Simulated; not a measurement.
Subject: the energy of the reaction as written. Reaction: cell B + C3H9Al (gas) → cell A. A negative value means that the right-hand side lies lower.

Cell A: a slab of composition C3H25AlO4Si48 built on Si (diamond, Fd-3m) (100), with 32 atoms on that crystal's sites, 81 atoms, rectangular cell of 15.47 × 7.74 Å (119.7 Å²), symmetry P1, 13.5 Å thick under 16 Å of vacuum, in-plane vectors held at the crystal's; planes from bottom to top: H8 | Si8 × 6 | C3H16AlO4 | H, its two faces unlike (dipole correction applied); spin state with PBE: run without spin, k-point mesh 2×3×1.
```yaml
crystal:
  lattice:
    - [15.47147, 0.00000, 0.00000]
    - [0.00000, 7.73573, 0.00000]
    - [0.00000, 0.00000, 29.94252]
  atoms:
    - { symbol: Si, position: [0.00556, 0.90959, 0.32256] }
    - { symbol: Si, position: [0.13149, 0.99253, 0.36187] }
    - { symbol: Si, position: [0.13155, 0.25207, 0.40638] }
    - { symbol: Si, position: [0.00613, 0.25161, 0.45429] }
    - { symbol: Si, position: [0.00669, 0.99140, 0.49796] }
    - { symbol: Si, position: [0.12972, 0.91118, 0.54048] }
    - { symbol: Si, position: [0.00548, 0.59505, 0.32312] }
    - { symbol: Si, position: [0.13195, 0.51298, 0.36226] }
    - { symbol: Si, position: [0.13238, 0.75353, 0.40973] }
    - { symbol: Si, position: [0.00654, 0.74878, 0.45172] }
    - { symbol: Si, position: [0.00618, 0.50910, 0.49937] }
    - { symbol: Si, position: [0.13076, 0.59324, 0.53969] }
    - { symbol: Si, position: [0.25525, 0.90941, 0.32056] }
    - { symbol: Si, position: [0.38024, 0.99167, 0.36090] }
    - { symbol: Si, position: [0.37961, 0.25185, 0.40520] }
    - { symbol: Si, position: [0.25629, 0.25122, 0.45500] }
    - { symbol: Si, position: [0.25668, 0.99519, 0.50153] }
    - { symbol: Si, position: [0.38603, 0.90853, 0.53829] }
    - { symbol: Si, position: [0.25494, 0.59461, 0.32029] }
    - { symbol: Si, position: [0.37950, 0.51162, 0.36070] }
    - { symbol: Si, position: [0.37932, 0.75135, 0.40833] }
    - { symbol: Si, position: [0.25683, 0.75365, 0.45331] }
    - { symbol: Si, position: [0.25573, 0.51023, 0.49965] }
    - { symbol: Si, position: [0.38165, 0.59167, 0.53881] }
    - { symbol: Si, position: [0.50640, 0.90892, 0.32161] }
    - { symbol: Si, position: [0.63192, 0.99173, 0.36149] }
    - { symbol: Si, position: [0.63255, 0.25190, 0.40579] }
    - { symbol: Si, position: [0.50575, 0.25220, 0.45227] }
    - { symbol: Si, position: [0.50571, 0.98939, 0.49434] }
    - { symbol: Si, position: [0.62569, 0.90749, 0.53810] }
    - { symbol: Si, position: [0.50655, 0.59425, 0.32191] }
    - { symbol: Si, position: [0.63292, 0.51207, 0.36142] }
    - { symbol: Si, position: [0.63342, 0.75184, 0.40908] }
    - { symbol: Si, position: [0.50596, 0.74451, 0.44934] }
    - { symbol: Si, position: [0.50565, 0.50802, 0.49800] }
    - { symbol: Si, position: [0.62910, 0.59157, 0.53922] }
    - { symbol: Si, position: [0.75675, 0.90962, 0.32111] }
    - { symbol: Si, position: [0.88032, 0.99281, 0.36248] }
    - { symbol: Si, position: [0.88004, 0.25240, 0.40702] }
    - { symbol: Si, position: [0.75546, 0.25132, 0.45598] }
    - { symbol: Si, position: [0.75627, 0.99618, 0.50321] }
    - { symbol: Si, position: [0.88542, 0.90863, 0.54104] }
    - { symbol: Si, position: [0.75710, 0.59493, 0.32084] }
    - { symbol: Si, position: [0.87972, 0.51364, 0.36302] }
    - { symbol: Si, position: [0.87974, 0.75427, 0.41051] }
    - { symbol: Si, position: [0.75560, 0.75486, 0.45451] }
    - { symbol: Si, position: [0.75593, 0.51043, 0.50060] }
    - { symbol: Si, position: [0.88177, 0.59132, 0.54015] }
    - { symbol: H, position: [0.00494, 0.97258, 0.27506] }
    - { symbol: O, position: [0.12876, 0.98952, 0.59263] }
    - { symbol: H, position: [0.00459, 0.52990, 0.27581] }
    - { symbol: H, position: [0.13081, 0.52935, 0.58710] }
    - { symbol: H, position: [0.25440, 0.97545, 0.27334] }
    - { symbol: O, position: [0.41352, 0.98768, 0.58933] }
    - { symbol: H, position: [0.25330, 0.52925, 0.27302] }
    - { symbol: H, position: [0.38420, 0.53100, 0.58653] }
    - { symbol: H, position: [0.50714, 0.97205, 0.27412] }
    - { symbol: O, position: [0.60409, 0.98461, 0.59145] }
    - { symbol: H, position: [0.50750, 0.53037, 0.27448] }
    - { symbol: H, position: [0.62434, 0.53315, 0.58689] }
    - { symbol: H, position: [0.75771, 0.97603, 0.27392] }
    - { symbol: O, position: [0.90566, 0.98320, 0.59255] }
    - { symbol: H, position: [0.75890, 0.52907, 0.27362] }
    - { symbol: H, position: [0.88372, 0.52722, 0.58744] }
    - { symbol: H, position: [0.07130, 0.99728, 0.60576] }
    - { symbol: H, position: [0.37342, 0.97186, 0.61394] }
    - { symbol: H, position: [0.54128, 0.99439, 0.59690] }
    - { symbol: H, position: [0.85970, 0.96741, 0.61450] }
    - { symbol: Al, position: [0.67327, 0.02452, 0.64739] }
    - { symbol: C, position: [0.74293, 0.80727, 0.65175] }
    - { symbol: H, position: [0.79927, 0.82072, 0.67408] }
    - { symbol: H, position: [0.70328, 0.70366, 0.66650] }
    - { symbol: H, position: [0.76750, 0.75228, 0.62018] }
    - { symbol: C, position: [0.74008, 0.23720, 0.63322] }
    - { symbol: H, position: [0.76765, 0.23925, 0.59926] }
    - { symbol: H, position: [0.69982, 0.35387, 0.63638] }
    - { symbol: H, position: [0.79504, 0.25519, 0.65619] }
    - { symbol: C, position: [0.57521, 0.04702, 0.68977] }
    - { symbol: H, position: [0.53112, 0.15395, 0.68123] }
    - { symbol: H, position: [0.53601, 0.92842, 0.69238] }
    - { symbol: H, position: [0.59896, 0.07453, 0.72377] }
```

Cell B: a slab of composition Si48H16O4 built on Si (diamond, Fd-3m) (100), with 32 atoms on that crystal's sites, 68 atoms, rectangular cell of 15.47 × 7.74 Å (119.7 Å²), symmetry P1, 10.0 Å thick under 16 Å of vacuum, in-plane vectors held at the crystal's; planes from bottom to top: H8 | Si8 × 6 | H4O4 | H4, its two faces unlike (dipole correction applied); foreign atoms: 12 times H bound to 1 Si at 1.50 Å; four times OH bound through O to 1 Si at 1.68 Å; spin state with PBE: run without spin, k-point mesh 2×3×1.
```
CELL_PARAMETERS angstrom
     15.47147     0.00000     0.00000
      0.00000     7.73573     0.00000
      0.00000     0.00000    26.11701
ATOMIC_POSITIONS crystal
  Si 0.99892 0.90753 0.36613
  Si 0.12391 0.99018 0.41226
  Si 0.12384 0.25020 0.46311
  Si 0.99881 0.24955 0.51848
  Si 0.99932 0.99094 0.56987
  Si 0.12464 0.90874 0.61631
  Si 0.99894 0.59292 0.36612
  Si 0.12394 0.51056 0.41231
  Si 0.12401 0.75052 0.46691
  Si 0.99903 0.74843 0.51601
  Si 0.99889 0.50739 0.57015
  Si 0.12386 0.59117 0.61593
  Si 0.24892 0.90753 0.36613
  Si 0.37391 0.99018 0.41226
  Si 0.37384 0.25020 0.46311
  Si 0.24881 0.24955 0.51848
  Si 0.24932 0.99094 0.56987
  Si 0.37464 0.90874 0.61631
  Si 0.24894 0.59292 0.36612
  Si 0.37394 0.51056 0.41231
  Si 0.37401 0.75052 0.46691
  Si 0.24903 0.74843 0.51601
  Si 0.24889 0.50739 0.57015
  Si 0.37386 0.59117 0.61593
  Si 0.49892 0.90753 0.36613
  Si 0.62391 0.99018 0.41226
  Si 0.62384 0.25020 0.46311
  Si 0.49881 0.24955 0.51848
  Si 0.49932 0.99094 0.56987
  Si 0.62464 0.90874 0.61631
  Si 0.49894 0.59292 0.36612
  Si 0.62394 0.51056 0.41231
  Si 0.62401 0.75052 0.46691
  Si 0.49903 0.74843 0.51601
  Si 0.49889 0.50739 0.57015
  Si 0.62386 0.59117 0.61593
  Si 0.74892 0.90753 0.36613
  Si 0.87391 0.99018 0.41226
  Si 0.87384 0.25020 0.46311
  Si 0.74881 0.24955 0.51848
  Si 0.74932 0.99094 0.56987
  Si 0.87464 0.90874 0.61631
  Si 0.74894 0.59292 0.36612
  Si 0.87394 0.51056 0.41231
  Si 0.87401 0.75052 0.46691
  Si 0.74903 0.74843 0.51601
  Si 0.74889 0.50739 0.57015
  Si 0.87386 0.59117 0.61593
  H  0.99889 0.97224 0.31185
  O  0.13189 0.98701 0.67633
  H  0.99892 0.52827 0.31183
  H  0.12389 0.52917 0.67054
  H  0.24889 0.97224 0.31185
  O  0.38189 0.98701 0.67633
  H  0.24892 0.52827 0.31183
  H  0.37389 0.52917 0.67054
  H  0.49889 0.97224 0.31185
  O  0.63189 0.98701 0.67633
  H  0.49892 0.52827 0.31183
  H  0.62389 0.52917 0.67054
  H  0.74889 0.97224 0.31185
  O  0.88189 0.98701 0.67633
  H  0.74892 0.52827 0.31183
  H  0.87389 0.52917 0.67054
  H  0.07779 0.99036 0.69518
  H  0.32779 0.99036 0.69518
  H  0.57779 0.99036 0.69518
  H  0.82779 0.99036 0.69518
```

Reference: an isolated C3H9Al molecule (singlet) in a box of 15 × 16 × 14 Å.
```xyz
13

Al     0.0001    -0.0100    -0.0010
C      1.9700     0.0112    -0.0137
H      2.3977    -0.8737    -0.5078
H      2.3841     0.9073    -0.4997
H      2.3582     0.0097     1.0191
C     -0.9883     1.6942     0.0030
H     -0.8625     2.2207    -0.9576
H     -2.0680     1.5705     0.1675
H     -0.6074     2.3814     0.7751
C     -0.9816    -1.7178     0.0096
H     -1.5150    -1.8648    -0.9444
H     -0.3319    -2.5922     0.1565
H     -1.7554    -1.7366     0.7933
```

Plane-wave PAW calculations with the program, its default PAW set, cutoff 420 eV, 500 eV for r2SCAN. The structures are at rest with PBE, within the held lattices; other levels are single points on them. HSE06 runs on coarser k-point meshes, mended by the PBE difference between the two meshes. Neutral cells; Fermi-Dirac smearing of at most 0.05 eV in the solids, energies taken to zero width. The lattices are those relaxed with PBE or held as stated, so at other levels the solids can be strained, which adds to the spread. Larger cells are relaxed from a start prepared with the learned potential CHGNet, on a coarser mesh till forces fall under 0.03 eV/Å, which some starts already meet. A dispersion term (D3(BJ), or D4 for r2SCAN) was computed beside these levels and is taken off wherever the name lacks it. Nuclei at rest; no vibrational terms. The structures are the rest points that the relaxations reached, not proven lowest. No correction for cell size.

**Question.** What value does HSE06 give?

**Answer.** -0.71 eV, for cell B + C3H9Al (gas) → cell A.

**Question.** How does the value move with the functional?

**Answer.** 
```tsv
Functional	value (eV)	less HSE06
PBE	-0.66	0.05
r2SCAN	-0.97	-0.26
```

The levels span 0.31 eV, from r2SCAN (-0.97) to PBE (-0.66).
